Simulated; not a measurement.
Starting geometry of a relaxation of a model of amorphous Si24O51Al2, as a machine-learned potential (CHGNet) left it. It is a model cell: composition and starting density were chosen by hand, and all elements were melted together.

```yaml
crystal:
  lattice:
    - [10.45876, 0.00000, 0.00000]
    - [0.00000, 10.45876, 0.00000]
    - [0.00000, 0.00000, 10.45876]
  atoms:
    - { symbol: Si, position: [0.72894, 0.68402, 0.49905] }
    - { symbol: Si, position: [0.14944, 0.86975, 0.99005] }
    - { symbol: Si, position: [0.74335, 0.86099, 0.68886] }
    - { symbol: Si, position: [0.24389, 0.95733, 0.61919] }
    - { symbol: Si, position: [0.36417, 0.38731, 0.38497] }
    - { symbol: Si, position: [0.59274, 0.32704, 0.53274] }
    - { symbol: Si, position: [0.25010, 0.10214, 0.88824] }
    - { symbol: Si, position: [0.99491, 0.25803, 0.89209] }
    - { symbol: Si, position: [0.66139, 0.41532, 0.80813] }
    - { symbol: Si, position: [0.42536, 0.18470, 0.19643] }
    - { symbol: Si, position: [0.88631, 0.57575, 0.91000] }
    - { symbol: Si, position: [0.95541, 0.41728, 0.13438] }
    - { symbol: Si, position: [0.59308, 0.73574, 0.27489] }
    - { symbol: Si, position: [0.55286, 0.66907, 0.72958] }
    - { symbol: Si, position: [0.06684, 0.49723, 0.70538] }
    - { symbol: Si, position: [0.40352, 0.94515, 0.37169] }
    - { symbol: Si, position: [0.16226, 0.24537, 0.27463] }
    - { symbol: Si, position: [0.50566, 0.17998, 0.91123] }
    - { symbol: Si, position: [0.88397, 0.00172, 0.89456] }
    - { symbol: Si, position: [0.53664, 0.05023, 0.63661] }
    - { symbol: Si, position: [0.25406, 0.70598, 0.75860] }
    - { symbol: Si, position: [0.72431, 0.47840, 0.32880] }
    - { symbol: Si, position: [0.01423, 0.77240, 0.23776] }
    - { symbol: Si, position: [0.11047, 0.99420, 0.38190] }
    - { symbol: O, position: [0.24454, 0.28160, 0.40348] }
    - { symbol: O, position: [0.20957, 0.55924, 0.73506] }
    - { symbol: O, position: [0.79912, 0.55796, 0.44169] }
    - { symbol: O, position: [0.26846, 0.19590, 0.16889] }
    - { symbol: O, position: [0.01133, 0.88322, 0.35219] }
    - { symbol: O, position: [0.67334, 0.37191, 0.65786] }
    - { symbol: O, position: [0.46347, 0.06975, 0.30008] }
    - { symbol: O, position: [0.06838, 0.12684, 0.30971] }
    - { symbol: O, position: [0.95041, 0.29727, 0.03736] }
    - { symbol: O, position: [0.05378, 0.64003, 0.30588] }
    - { symbol: O, position: [0.26128, 0.04088, 0.74447] }
    - { symbol: O, position: [0.77899, 0.96654, 0.00014] }
    - { symbol: O, position: [0.87636, 0.77350, 0.17657] }
    - { symbol: O, position: [0.02270, 0.93927, 0.93390] }
    - { symbol: O, position: [0.69631, 0.78152, 0.38306] }
    - { symbol: O, position: [0.39967, 0.97758, 0.54620] }
    - { symbol: O, position: [0.63909, 0.78878, 0.78032] }
    - { symbol: O, position: [0.35673, 0.21536, 0.88946] }
    - { symbol: O, position: [0.85428, 0.93886, 0.75555] }
    - { symbol: O, position: [0.06282, 0.48529, 0.55025] }
    - { symbol: O, position: [0.60667, 0.57415, 0.28001] }
    - { symbol: O, position: [0.12649, 0.81263, 0.13170] }
    - { symbol: O, position: [0.79673, 0.44836, 0.87581] }
    - { symbol: O, position: [0.55313, 0.17724, 0.55376] }
    - { symbol: O, position: [0.13266, 0.02334, 0.53460] }
    - { symbol: O, position: [0.56787, 0.53917, 0.81301] }
    - { symbol: O, position: [0.26358, 0.98100, 0.98709] }
    - { symbol: O, position: [0.21194, 0.80785, 0.64272] }
    - { symbol: O, position: [0.65001, 0.95398, 0.60031] }
    - { symbol: O, position: [0.45037, 0.32449, 0.26580] }
    - { symbol: O, position: [0.12322, 0.17806, 0.91725] }
    - { symbol: O, position: [0.45422, 0.39725, 0.51226] }
    - { symbol: O, position: [0.07596, 0.37798, 0.24012] }
    - { symbol: O, position: [0.59969, 0.29846, 0.88880] }
    - { symbol: O, position: [0.03638, 0.36129, 0.78104] }
    - { symbol: O, position: [0.40760, 0.71479, 0.74875] }
    - { symbol: O, position: [0.61349, 0.78736, 0.13358] }
    - { symbol: O, position: [0.19896, 0.75677, 0.89406] }
    - { symbol: O, position: [0.46149, 0.80686, 0.33765] }
    - { symbol: O, position: [0.28561, 0.51838, 0.36701] }
    - { symbol: O, position: [0.52934, 0.07144, 0.79204] }
    - { symbol: O, position: [0.97825, 0.53728, 0.03651] }
    - { symbol: O, position: [0.67654, 0.34794, 0.40270] }
    - { symbol: O, position: [0.25349, 0.94401, 0.34226] }
    - { symbol: O, position: [0.59658, 0.64549, 0.57956] }
    - { symbol: O, position: [0.97037, 0.59751, 0.77863] }
    - { symbol: O, position: [0.81953, 0.76075, 0.59730] }
    - { symbol: O, position: [0.88755, 0.15379, 0.85149] }
    - { symbol: O, position: [0.50867, 0.14995, 0.06738] }
    - { symbol: O, position: [0.80314, 0.69702, 0.94255] }
    - { symbol: O, position: [0.82522, 0.43388, 0.21810] }
    - { symbol: Al, position: [0.76370, 0.80938, 0.06069] }
    - { symbol: Al, position: [0.12190, 0.52745, 0.39997] }
```

All values below come from PBE, scalar-relativistic without spin-orbit coupling (plane waves to 420 eV, PAW). Sampling: the zone centre alone; Fermi-Dirac width 0.02 eV; no spin polarisation. The cell may change its shape at fixed volume.

Neighbours within Si-Si 2.60 Å, Si-O 2.02 Å, Si-Al 2.55 Å, O-O 1.58 Å, O-Al 2.24 Å, Al-Al 2.66 Å count as bonded. Two cations that share two anions don't count as bonded, nor two that share one unless they lie closer than Si-Si 2.38 Å, Si-Al 2.48 Å, Al-Al 2.59 Å.

Question: What does the relaxation do?

Answer: The energy falls by 12 meV/atom in 12 steps, and the largest force component goes from 0.39 to 0.017 eV/Å. The calculation finished and met its thresholds. Stress components of up to 0.6 GPa stay. Mean coordination at one set of cut-offs (metal atoms count anions alone where O, N, F or Cl are present): Si 4.00 to 4.00, O 2.02 to 2.04, Al 3.50 to 4.00.

Question: Which 12 atoms move most, and how (Å, apart from the cell's own change and a common shift)?

Answer: 
| atom | dx | dy | dz |
|---|---|---|---|
| O38 | 0.13 | -0.04 | -0.43 |
| O46 | -0.25 | 0.30 | -0.01 |
| O36 | 0.36 | 0.02 | 0.12 |
| O43 | -0.26 | 0.15 | -0.04 |
| O35 | 0.04 | 0.28 | -0.08 |
| O72 | 0.26 | 0.00 | -0.11 |
| O50 | 0.01 | 0.01 | 0.26 |
| Al77 | 0.07 | -0.09 | -0.23 |
| O55 | 0.10 | 0.11 | 0.17 |
| O62 | -0.01 | -0.14 | 0.17 |
| O41 | -0.13 | 0.04 | 0.17 |
| O64 | 0.04 | -0.03 | -0.21 |
